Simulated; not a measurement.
A computed series for KNbO3: pressure series

Base system: KNbO3 in the cubic perovskite structure (space group Pm-3m, No. 221; a = 3.996 Å).

Cell and atoms are relaxed at each pressure.

Method: r2SCAN/PAW, no spin-orbit coupling.

```json
[
 {"pressure (GPa)": "-2", "volume per atom (Å³/atom)": "12.899"},
 {"pressure (GPa)": "-1", "volume per atom (Å³/atom)": "12.830"},
 {"pressure (GPa)": "0", "volume per atom (Å³/atom)": "12.764"},
 {"pressure (GPa)": "3", "volume per atom (Å³/atom)": "12.576"},
 {"pressure (GPa)": "7", "volume per atom (Å³/atom)": "12.346"},
 {"pressure (GPa)": "15", "volume per atom (Å³/atom)": "?"},
 {"pressure (GPa)": "50", "volume per atom (Å³/atom)": "10.721"},
 {"pressure (GPa)": "75", "volume per atom (Å³/atom)": "10.128"},
 {"pressure (GPa)": "100", "volume per atom (Å³/atom)": "9.659"}
]
```

Problem. Fit the third-order Birch–Murnaghan form P(V) = (3B₀/2)[(V₀/V)^(7/3) − (V₀/V)^(5/3)]·[1 + (3/4)(B₀′ − 4)((V₀/V)^(2/3) − 1)] (squares taken in P) to the rows shown and predict the withheld row.

Solution. Least squares on the printed values gives V₀ = 12.764 Å³/atom, B₀ = 198 GPa, B₀′ = 4.3; this predicts 11.949 Å³/atom, and the run gives 11.944 Å³/atom, 0.005 lower.

Load acts through the strain it causes; cell and atoms are relaxed under it. Whether these cells are dynamically stable was not tested. Competing high-pressure phases were not computed. Many cubic perovskites are stable only at high temperature; tilts and polar distortions were not tested. This is not the structure that KNbO3 has at room temperature and ambient pressure.
